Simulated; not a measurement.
A working input for BaSmEuMnO₆ (F-43m, 10 atoms in the cell) (DFT, PBEsol, plane waves, default PAW files made with PBE):

Input:
```yaml
crystal:
  lattice:
    - [0.000000, 4.106973, 4.106973]
    - [4.106973, 0.000000, 4.106973]
    - [4.106973, 4.106973, 0.000000]
  atoms:
    - { symbol: Ba, position: [0.250000, 0.250000, 0.250000] }
    - { symbol: Sm, position: [0.500000, 0.500000, 0.500000], spin: 5.0 }
    - { symbol: Eu, position: [0.750000, 0.750000, 0.750000], spin: 7.0 }
    - { symbol: Mn, position: [0.000000, 0.000000, 0.000000], spin: 4.0 }
    - { symbol: O, position: [0.770070, 0.229930, 0.229930] }
    - { symbol: O, position: [0.770070, 0.229930, 0.770070] }
    - { symbol: O, position: [0.229930, 0.770070, 0.770070] }
    - { symbol: O, position: [0.229930, 0.770070, 0.229930] }
    - { symbol: O, position: [0.770070, 0.770070, 0.229930] }
    - { symbol: O, position: [0.229930, 0.229930, 0.770070] }
kpoints:
  mp_grid:
    grid: [3, 3, 3]
hamiltonian:
  xc: pbesol
  pseudopotentials:
    kind: paw
magnetization:
  spin_polarized: true
scf:
  occupations:
    method: methfessel_paxton
    width: 0.1
output:
  forces: true
  eigenvalues: true
  stress: true
```

The run converged in 43 iterations: free energy E − TS (on the zero of these files) -29915.9962 eV; Fermi level (on the code's own zero) 11.32 eV; pressure -5.29 GPa; largest force (vector length) 0.145 eV/Å; size of the cell's spin moment 14.00 μB. Each of these slips is then made, one at a time:

(1)
fractional positions typed under position_ang

(2)
```diff
-    grid: [3, 3, 3]
+    grid: [1, 1, 1]
```

**Question.** How does each altered input end?

**Answer.** 
(1) Fractional and Cartesian coordinates mixed up. The run ended without a result after 42 iterations.
```
refused after 42 iterations: one_centre_occupation = 2.39e0 (threshold 2.00e0); read on the Mn atom at site 3 (counted from 0), in its partial waves of l = 1. The loop had accepted its state. The figure is how many electrons the atom's PAW partial-wave expansion lays in one spin orbital inside its sphere. Of a state that the partial waves describe, [...]
```

(2) A single k-point for a small metallic cell. The run converged in 54 iterations without an error; against the sound input the free energy goes up by 928 meV/atom, the pressure goes from -5.29 to 10.36 GPa, the largest force goes from 0.145 to 0.280 eV/Å and the size of the net moment stays at 1.40 μB/atom.

The starting cell comes from a database of computed structures (which also holds hypothetical and non-ambient phases and stackings), without a prior relaxation at this level. Its lattice was rescaled by a random factor within 2.5 % of one. The magnetic order is the one reached from the typed start; others were not searched systematically. With U or open f shells several self-consistent states can exist. The f electrons are in the valence without U or exact exchange, which can misplace them near the Fermi level. Spin-orbit terms, which matter for f shells, are left out. In the base run, with a pressure of about -5 GPa the cell is away from its equilibrium volume at this level. The program's pressure includes its estimate of the finite-basis (Pulay) stress. Without a gap this mesh is coarse (it stands for a supercell whose shortest vector is 17 Å).

Left out of this page: 3 runs of the series with a known weakness of the program.
